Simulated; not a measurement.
**MoS2 under a change: S → Pd**

Start from MoS$_{2}$ in the 3R-MoS2 type structure (space group R3m, No. 160; a = 3.1752 Å, c = 18.5848 Å (hexagonal axes); layered, stacked along the Cartesian z axis).

Perturbation: Pd takes the place of S on all its sites, then cell and atoms are relaxed.

The values are results of r2SCAN+rVV10, no spin-orbit coupling, not measurements. Γ-centred 19×19×19 mesh, Fermi–Dirac width 0.05 eV, for the changed cell.

The density grows by 6.563 g/cm³, from 4.91 g/cm³ to 11.48 g/cm³ and the lattice parameter a decreases by 0.3967 Å (3.175 Å → 2.779 Å). The c/a ratio increases by 1.362 (5.853 → 7.215) and the space group stays R3m (No. 160). The shortest interatomic distance increases by 0.301 Å to 2.704 Å and the band gap becomes zero (base: 1.02 eV).

Final structure:

```
MoPd2
1.0
    1.38926     0.80209     6.68212
   -1.38926     0.80209     6.68212
    0.00000    -1.60418     6.68212
Mo Pd
1 2
Cartesian
  0.00000   0.00000  20.04600
  0.00000   0.00000  15.54158
  0.00000   0.00000  11.18663
```

Whether these cells are dynamically stable was not tested. As relaxed here, MoPd2 is a hypothetical phase, not in the database extracts checked. The final runs are not spin-polarised. MoPd2 changed shape or symmetry markedly on relaxing and may have left the parent's structure type.
